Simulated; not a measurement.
The parent structure is Au in the fcc (Cu type) structure (space group Fm-3m, No. 225; relaxed with 0.1 eV smearing).

```yaml
crystal:
  lattice:
    - [0.00000, 2.07897, 2.07897]
    - [2.07897, 0.00000, 2.07897]
    - [2.07897, 2.07897, 0.00000]
  atoms:
    - { symbol: Au, position: [0.00000, 0.00000, 0.00000] }
```

Cartesian axes are those of the cell as printed.

Calculations: PBE (plane waves to 420 eV, PAW, no SOC), earlier PAW set.

Base values:

The pressure is 0.0 GPa.

Now apply this change: the symmetric strain tensor [-0.0184 -0.0113 0.0049; -0.0113 -0.0190 -0.0077; 0.0049 -0.0077 0.0177]; the atoms relax in the strained cell.

Question: How does this affect the energy relative to the base and pressure?

Answer: The energy rises by 6.2 meV/atom; the pressure (mean of the normal stresses, compression positive) goes from zero to 3.2 GPa.

Stability against distortions was not tested.

The program is an electronic-structure code.
